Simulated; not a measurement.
Worked example: self-consistent single point of a (001) slab of LaB6 (cut from a parent of space group no. 221; 21 atoms in the cell) in the unnamed code.

Method of the run: PBE, PAW files (plane waves; the unnamed code).

```yaml
crystal:
  lattice:
    - [4.12520, 0.00000, 0.00000]
    - [0.00000, 4.12520, 0.00000]
    - [0.00000, 0.00000, 21.62780]
  atoms:
    - { symbol: La, position: [0.00000, 0.00000, 0.38481] }
    - { symbol: La, position: [0.00000, 0.00000, 0.57681] }
    - { symbol: La, position: [0.00000, 0.00000, 0.76882] }
    - { symbol: B, position: [0.80012, 0.50000, 0.28881] }
    - { symbol: B, position: [0.19988, 0.50000, 0.28881] }
    - { symbol: B, position: [0.50000, 0.80012, 0.28881] }
    - { symbol: B, position: [0.50000, 0.19988, 0.28881] }
    - { symbol: B, position: [0.50000, 0.50000, 0.34643] }
    - { symbol: B, position: [0.50000, 0.50000, 0.23118] }
    - { symbol: B, position: [0.80012, 0.50000, 0.48081] }
    - { symbol: B, position: [0.19988, 0.50000, 0.48081] }
    - { symbol: B, position: [0.50000, 0.80012, 0.48081] }
    - { symbol: B, position: [0.50000, 0.19988, 0.48081] }
    - { symbol: B, position: [0.50000, 0.50000, 0.53844] }
    - { symbol: B, position: [0.50000, 0.50000, 0.42319] }
    - { symbol: B, position: [0.80012, 0.50000, 0.67282] }
    - { symbol: B, position: [0.19988, 0.50000, 0.67282] }
    - { symbol: B, position: [0.50000, 0.80012, 0.67282] }
    - { symbol: B, position: [0.50000, 0.19988, 0.67282] }
    - { symbol: B, position: [0.50000, 0.50000, 0.73044] }
    - { symbol: B, position: [0.50000, 0.50000, 0.61519] }
```

Reference input (self-consistent single point, DFT, PBE, plane waves, PAW files): basis.ecutwfc = 30.9 Ry; kpoints.mp_grid.grid = 8 8 1; hamiltonian.xc = pbe; hamiltonian.pseudopotentials = {kind: paw} (the program's default PAW files); scf.occupations.method = gaussian; scf.occupations.width = 0.0037 Ry. This run's input differs from it in these lines:

Unnamed-code input:
```diff
@@ -31,3 +31,3 @@
 kpoints:
-  mp_grid: { grid: [8, 8, 1] }
+  mp_grid: { grid: [9, 9, 1] }
 hamiltonian:
```

The program printed (abridged):

```
SCF iter   1: F=—  HF=-21582.755206 eV  |F-HF|=—  |Δ(HF+E_count)|=         —  Δρ=7.30e-2  dr2=7.62e1  ethr=3.10e-3  ⟨swp⟩=10.3  Hψ=5928  notcnv=0  defer=82
all-band conjugate gradients solve this SCF's bands
preconditioner: auto → LDOS
SCF iter   2: F=—  HF=-21596.431953 eV  |F-HF|=—  |Δ(HF+E_count)|=    1.37e1  Δρ=1.08e-1  dr2=8.43e2  ethr=3.10e-3  ⟨swp⟩=16.9  Hψ=9189  notcnv=0  defer=219  recentre
   [... lines left out ...]
SCF iter  15: F=—  HF=-21562.948299 eV  |F-HF|=—  |Δ(HF+E_count)|=   2.06e-5  Δρ=2.43e-5  dr2=8.89e-6  ethr=2.31e-8  ⟨swp⟩=3.5  Hψ=1648  notcnv=0  defer=193
SCF iter  16: F=—  HF=-21562.948299 eV  |F-HF|=—  |Δ(HF+E_count)|=   2.05e-7  Δρ=1.55e-5  dr2=4.71e-6  ethr=1.02e-8  ⟨swp⟩=2.1  Hψ=1184  notcnv=0  defer=193
SCF iter  17: F=—  HF=-21562.948299 eV  |F-HF|=—  |Δ(HF+E_count)|=   2.30e-7  Δρ=5.86e-6  dr2=7.11e-7  ethr=5.41e-9  ⟨swp⟩=2.5  Hψ=1111  notcnv=0  defer=193
SCF iter  18: F=-21562.948299 eV  HF=-21562.948299 eV  |F-HF|=3.70e-8  |Δ(HF+E_count)|=   2.14e-8  Δρ=1.71e-6  dr2=5.47e-8  ethr=1.15e-10  ⟨swp⟩=22.1  Hψ=9230  notcnv=0
SCF 1 converged in 18 iterations: F = -21562.948299 eV  dr2 = 5.47e-8
Free energy (F): -21562.948299 eV
Internal energy: -21562.940140 eV  (E = F + TS)
E sigma→0 (E₀):  -21562.944220 eV
Entropy (-TS):   -0.008158 eV (-0.388 meV/atom)
Fermi energy:    5.461502 eV
--- Forces (eV/Å), atoms counted from 1 ---
  atom   1  La    -0.00000000     0.00000000    -0.66478123
  atom   2  La     0.00000000     0.00000000     0.17749064
  atom   3  La     0.00000000     0.00000000    -2.23151206
  atom   4  B      0.28571926     0.00000000    -0.40339595
  atom   5  B     -0.28571926     0.00000000    -0.40339595
  atom   6  B      0.00000000     0.28571926    -0.40339595
  atom   7  B      0.00000000    -0.28571926    -0.40339595
  atom   8  B      0.00000000     0.00000000    -1.27711291
   [... lines left out ...]
  atom  21  B     -0.00000000     0.00000000    -0.06628078
--- Stress (GPa, compression-positive) ---
        1.799403       0.000000       0.000000
        0.000000       1.799403       0.000000
        0.000000       0.000000      -3.670546
  P = ⅓ Tr σ = -0.0239 GPa (-0.239 kbar)
  The stress holds the Pulay correction. Without it, at fixed plane waves, as pw.x and ABINIT print it: P = -0.1139 GPa
```

The run converged in 18 iterations. Against the reference run the free energy goes down by 1.2 meV/atom and the largest force goes from 3.200 to 3.237 eV/Å.

The starting cell comes from a database of computed structures (which also holds hypothetical and non-ambient phases and stackings), without a prior relaxation at this level. The slab is cut from that crystal, and its faces are unrelaxed. Its lattice was rescaled in the plane by a random factor within 2.5 % of one. Spin polarisation is off, though cut faces can carry moments; the slab shows no gap. The two faces of this cut differ, and no dipole correction was used. Forces in this geometry exceed 1 eV/Å.

Cost on one core of a shared machine: roughly 90 s.
